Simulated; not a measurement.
GaN (P6_3mc), PBE with spin-orbit coupling, rigid bands: band gap 1.93 eV, N_c = 1.90e18 cm⁻³ and N_v = 8.83e19 cm⁻³ at 300 K, conductivity masses along y (a = (3.18, 0.00, 0.00) Å; b = (-1.59, 2.76, 0.00) Å; c = (0.00, 0.00, 5.19) Å) of 0.189 mₑ (electrons) and 1.46 mₑ (holes). Take k_BT = 0.02585 eV.

Task: What thermal injection velocity √(2k_BT/πm) limits a ballistic channel along the direction named?

Result: 1.24e7 cm/s for electrons and 4.45e6 cm/s for holes, a ratio of √(m_h/m_e) = 2.78, for dilute carriers.

Task: Find the intrinsic carrier density and the intrinsic Fermi level.

Result: n_i = √(N_c N_v) exp(−E_g/2k_BT) = 1.30e19 × exp(−37.33) = 8.0e2 cm⁻³. The level lies (k_BT/2) ln(N_v/N_c) = 50 meV from mid-gap (positive towards the conduction band). Each 0.1 eV added to the gap lowers n_i by a factor of 6.9.

Task: What built-in voltage has an abrupt junction with N_A = 1e16 and N_D = 1e17 cm⁻³, all dopants ionised?

Result: V_bi = E_g/e − (k_BT/e) ln(N_c N_v/(N_A N_D)) = 1.93 − 0.02585 × 12.03 = 1.62 V. It follows the computed gap one for one.

Rigid, parabolic bands with the computed gap; masses take one relaxation time for all states. Geometry: cell and atoms relaxed with PBEsol.
